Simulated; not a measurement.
Start of a relaxation of tetragonal indium (1 0 1) on rock-salt MgO (1 1 1) (film strained to the substrate, started from cuts of the bulks and a machine-learned relaxation; slabs Mg20O24 and In12, which can lie off the formulas), prepared with a machine-learned potential:

```yaml
crystal:
  lattice:
    - [6.01553, 0.00000, -0.00706]
    - [3.00777, 5.20960, -0.00054]
    - [-1.03173, 0.44819, 24.03247]
  atoms:
    - { symbol: Mg, position: [0.33195, 0.58260, 0.08483] }
    - { symbol: Mg, position: [0.83078, 0.58797, 0.09116] }
    - { symbol: Mg, position: [0.33203, 0.09117, 0.08484] }
    - { symbol: Mg, position: [0.82374, 0.09112, 0.08484] }
    - { symbol: Mg, position: [0.01949, 0.24408, 0.18939] }
    - { symbol: Mg, position: [0.51842, 0.24638, 0.18893] }
    - { symbol: Mg, position: [0.01960, 0.74771, 0.18940] }
    - { symbol: Mg, position: [0.51625, 0.74742, 0.18937] }
    - { symbol: Mg, position: [0.70776, 0.90410, 0.29166] }
    - { symbol: Mg, position: [0.20788, 0.90460, 0.29202] }
    - { symbol: Mg, position: [0.70771, 0.40500, 0.29167] }
    - { symbol: Mg, position: [0.20741, 0.40461, 0.29137] }
    - { symbol: Mg, position: [0.39733, 0.56019, 0.39395] }
    - { symbol: Mg, position: [0.90058, 0.56064, 0.39408] }
    - { symbol: Mg, position: [0.39770, 0.06389, 0.39408] }
    - { symbol: Mg, position: [0.89856, 0.06156, 0.39446] }
    - { symbol: Mg, position: [0.08665, 0.21571, 0.49850] }
    - { symbol: Mg, position: [0.59542, 0.21542, 0.49859] }
    - { symbol: Mg, position: [0.08706, 0.72361, 0.49851] }
    - { symbol: Mg, position: [0.58688, 0.71858, 0.49241] }
    - { symbol: O, position: [0.98469, 0.75875, 0.03709] }
    - { symbol: O, position: [0.48594, 0.75882, 0.03717] }
    - { symbol: O, position: [0.98514, 0.25981, 0.03701] }
    - { symbol: O, position: [0.48647, 0.25880, 0.03985] }
    - { symbol: O, position: [0.67478, 0.41757, 0.13886] }
    - { symbol: O, position: [0.17361, 0.41748, 0.13892] }
    - { symbol: O, position: [0.67467, 0.91645, 0.13887] }
    - { symbol: O, position: [0.17373, 0.91753, 0.13767] }
    - { symbol: O, position: [0.36280, 0.07533, 0.24063] }
    - { symbol: O, position: [0.86359, 0.07519, 0.24073] }
    - { symbol: O, position: [0.36287, 0.57577, 0.24066] }
    - { symbol: O, position: [0.86286, 0.57557, 0.24061] }
    - { symbol: O, position: [0.05328, 0.73295, 0.34275] }
    - { symbol: O, position: [0.55290, 0.73334, 0.34284] }
    - { symbol: O, position: [0.05333, 0.23346, 0.34284] }
    - { symbol: O, position: [0.55269, 0.23342, 0.34274] }
    - { symbol: O, position: [0.74355, 0.39036, 0.44470] }
    - { symbol: O, position: [0.24374, 0.39024, 0.44578] }
    - { symbol: O, position: [0.74317, 0.88963, 0.44460] }
    - { symbol: O, position: [0.24422, 0.88972, 0.44455] }
    - { symbol: O, position: [0.43459, 0.04744, 0.54629] }
    - { symbol: O, position: [0.93405, 0.04706, 0.54381] }
    - { symbol: O, position: [0.43462, 0.54774, 0.54651] }
    - { symbol: O, position: [0.93370, 0.54831, 0.54629] }
    - { symbol: In, position: [0.95897, 0.03555, 0.63038] }
    - { symbol: In, position: [0.61722, 0.71343, 0.60797] }
    - { symbol: In, position: [0.28087, 0.37727, 0.60569] }
    - { symbol: In, position: [0.75265, 0.32192, 0.73687] }
    - { symbol: In, position: [0.46789, 0.96460, 0.74046] }
    - { symbol: In, position: [0.15313, 0.59807, 0.73863] }
    - { symbol: In, position: [0.49032, 0.61200, 0.84789] }
    - { symbol: In, position: [0.15124, 0.25986, 0.84747] }
    - { symbol: In, position: [0.85321, 0.93342, 0.84538] }
    - { symbol: In, position: [0.13736, 0.93182, 0.97763] }
    - { symbol: In, position: [0.80240, 0.59969, 0.97552] }
    - { symbol: In, position: [0.46998, 0.26572, 0.95311] }
```

Calculation: PBE (plane waves to 420 eV, PAW). Spin–orbit coupling is left out; the runs are not spin-polarised. Its k-point mesh 5×5×1, Fermi–Dirac width 0.05 eV.

Held fixed: cell quantities a, b, gamma; free forces relaxed under 0.04 eV/Å.

Problem. What does it relax into, and how much energy is released?

Solution. The energy falls by 0.596 eV, and the end has space group P1.

```yaml
crystal:
  lattice:
    - [6.01530, 0.00018, -0.05295]
    - [3.00783, 5.20955, 0.01213]
    - [-1.21552, 0.61270, 23.61217]
  atoms:
    - { symbol: Mg, position: [0.32184, 0.59428, 0.08178] }
    - { symbol: Mg, position: [0.82133, 0.59760, 0.08797] }
    - { symbol: Mg, position: [0.32157, 0.10076, 0.08182] }
    - { symbol: Mg, position: [0.81542, 0.10040, 0.08180] }
    - { symbol: Mg, position: [0.02012, 0.24738, 0.18775] }
    - { symbol: Mg, position: [0.51931, 0.24907, 0.18749] }
    - { symbol: Mg, position: [0.02018, 0.74985, 0.18775] }
    - { symbol: Mg, position: [0.51772, 0.74986, 0.18775] }
    - { symbol: Mg, position: [0.71857, 0.89940, 0.29182] }
    - { symbol: Mg, position: [0.21893, 0.89970, 0.29204] }
    - { symbol: Mg, position: [0.71856, 0.40035, 0.29183] }
    - { symbol: Mg, position: [0.21819, 0.40007, 0.29160] }
    - { symbol: Mg, position: [0.41691, 0.54995, 0.39590] }
    - { symbol: Mg, position: [0.91945, 0.54995, 0.39591] }
    - { symbol: Mg, position: [0.41699, 0.05244, 0.39588] }
    - { symbol: Mg, position: [0.91783, 0.05068, 0.39616] }
    - { symbol: Mg, position: [0.11582, 0.19891, 0.50184] }
    - { symbol: Mg, position: [0.62198, 0.19921, 0.50178] }
    - { symbol: Mg, position: [0.11548, 0.70547, 0.50193] }
    - { symbol: Mg, position: [0.61560, 0.70261, 0.49565] }
    - { symbol: O, position: [0.97060, 0.77157, 0.03131] }
    - { symbol: O, position: [0.47176, 0.77296, 0.03141] }
    - { symbol: O, position: [0.96908, 0.27438, 0.03140] }
    - { symbol: O, position: [0.47265, 0.27166, 0.03807] }
    - { symbol: O, position: [0.67048, 0.42424, 0.13617] }
    - { symbol: O, position: [0.16856, 0.42415, 0.13614] }
    - { symbol: O, position: [0.67069, 0.92220, 0.13618] }
    - { symbol: O, position: [0.16914, 0.92391, 0.13404] }
    - { symbol: O, position: [0.36862, 0.07427, 0.23965] }
    - { symbol: O, position: [0.86952, 0.07419, 0.23979] }
    - { symbol: O, position: [0.36861, 0.57499, 0.23965] }
    - { symbol: O, position: [0.86911, 0.57437, 0.23993] }
    - { symbol: O, position: [0.06855, 0.72478, 0.34398] }
    - { symbol: O, position: [0.56804, 0.72539, 0.34371] }
    - { symbol: O, position: [0.06853, 0.22548, 0.34400] }
    - { symbol: O, position: [0.56762, 0.22559, 0.34384] }
    - { symbol: O, position: [0.76646, 0.37764, 0.44749] }
    - { symbol: O, position: [0.26801, 0.37601, 0.44960] }
    - { symbol: O, position: [0.76676, 0.87558, 0.44744] }
    - { symbol: O, position: [0.26859, 0.87561, 0.44750] }
    - { symbol: O, position: [0.46846, 0.02535, 0.55201] }
    - { symbol: O, position: [0.96463, 0.02785, 0.54563] }
    - { symbol: O, position: [0.46732, 0.52804, 0.55248] }
    - { symbol: O, position: [0.96607, 0.52655, 0.55224] }
    - { symbol: In, position: [0.99188, 0.01593, 0.63219] }
    - { symbol: In, position: [0.65502, 0.68358, 0.61363] }
    - { symbol: In, position: [0.32064, 0.34984, 0.61158] }
    - { symbol: In, position: [0.69342, 0.33849, 0.73552] }
    - { symbol: In, position: [0.39288, 0.99042, 0.72950] }
    - { symbol: In, position: [0.04659, 0.63758, 0.73124] }
    - { symbol: In, position: [0.41396, 0.65908, 0.85320] }
    - { symbol: In, position: [0.06853, 0.30476, 0.85088] }
    - { symbol: In, position: [0.76803, 0.95573, 0.85143] }
    - { symbol: In, position: [0.11892, 0.94925, 0.97202] }
    - { symbol: In, position: [0.78555, 0.61556, 0.96997] }
    - { symbol: In, position: [0.44837, 0.28557, 0.95155] }
```
